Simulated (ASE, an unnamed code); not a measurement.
One thermal frame of NiAl (CsCl type), cell Al27Ni27, started from the crystal [in the CHGNet run: it stayed crystalline; mean temperature 307 K (target 300 K); density 5.83 g/cm³], 300 K, computed in the unnamed code (plane waves, PAW) at several levels on the same positions and k-sampling (one point, (1/4, 1/4, 1/4)); no spin polarisation or spin-orbit coupling.

The frame comes from MD with CHGNet (ASE). The base level is PBE (cutoff 420 eV), whose static pressure on this k-sampling is 1.2 GPa. On the run's last frame a denser k-mesh moved the forces by 0.027 eV/Å rms, the static pressure by -0.19 GPa and the free energy by 4 meV/atom, which is about how far such values are converged. CHGNet's forces on these frames are only 0.70 times the DFT ones, so the atoms are displaced more than DFT's own dynamics would at this temperature. That check is the base level's. Differences between levels on one k-sampling err less than the absolute values. Cutoffs of the other levels: 500 eV for r2SCAN, the files' default (420 eV for most) otherwise. Volume per atom 12.20 Å³.

```
level   static pressure less the base's (GPa)  rms force change from the base (eV/Å)                                     cost
------  -------------------------------------  -------------------------------------  ---------------------------------------
PBE                                         0                                      0                                   (base)
r2SCAN                                   -5.1                                   0.02  about 100 core-seconds (a rough figure)
PBEsol                                   -5.2                                   0.02           around 26 core-seconds (rough)
LDA                                     -10.2                                   0.07   about 25 core-seconds (a rough figure)
```

The unnamed code is a program for electronic structure.
